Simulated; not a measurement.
# Element substitutions in Sb

Consider Sb in the A7 type structure (space group R-3m, No. 166).

```
CELL_PARAMETERS angstrom
      2.16078     1.24753     3.67966
     -2.16078     1.24753     3.67966
      0.00000    -2.49506     3.67966
ATOMIC_POSITIONS crystal
  Sb 0.23639 0.23639 0.23639
  Sb 0.76361 0.76361 0.76361
```

Each row replaces one element on all its sites; cell and atoms are relaxed.

Method: PBE-D3(BJ), no spin-orbit coupling, earlier PAW set.

Candidates:
(a) Sb → Bi
(b) Sb → Pt
(c) Sb → Al
(d) Sb → Sn

Before the change:

| Quantity | Value |
|---|---|
| Volume per atom | 29.76 Å³ |

Question: Order them by volume per atom, lowest first.

Answer: (c) Sb → Al (15.78 Å³), (b) Sb → Pt (17.53 Å³), (d) Sb → Sn (28.21 Å³), (a) Sb → Bi (34.57 Å³)

Stability against distortions was not tested. As relaxed here, Pt and Sn are hypothetical phases, not in the database extracts checked. All final runs are without spin polarisation. Pt (to Pm-3m), Al (to Fm-3m) and Sn (to Pm-3m) changed shape or symmetry markedly on relaxing and may have left the parent's structure type.
